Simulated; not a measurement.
The reference is AgBr in the rock salt structure (space group Fm-3m, No. 225; a = 5.7843 Å).

Computed with r2SCAN, PAW, 500 eV (without spin-orbit coupling).

Before the change:

| Quantity | Value |
|---|---|
| Valley order | Γ 1.29 eV; X along ⟨100⟩ 2.24 eV |
| Smallest direct gap | 3.20 eV |
| Density | 6.44 g/cm³ |

The change: a hydrostatic pressure of 5 GPa.

Problem. Estimate the effect on the valley order, mean gap deformation potential ΔEg/Δln V, smallest direct gap and density.

Solution. The valley order (the lowest conduction-band minima on the path, energy above the VBM, named in the base's zone) becomes Γ 1.31 eV; X along ⟨100⟩ 2.04 eV (base: Γ 1.29 eV; X along ⟨100⟩ 2.24 eV); the mean gap deformation potential ΔEg/Δln V is -0.2 eV; the smallest direct gap goes up by 0.343 eV to 3.55 eV; the density rises by 0.59 g/cm³, from 6.44 g/cm³ to 7.03 g/cm³.

Load acts through the strain it causes; cell and atoms are relaxed under it. No phonon test of stability was made. No other phases were tried under pressure.
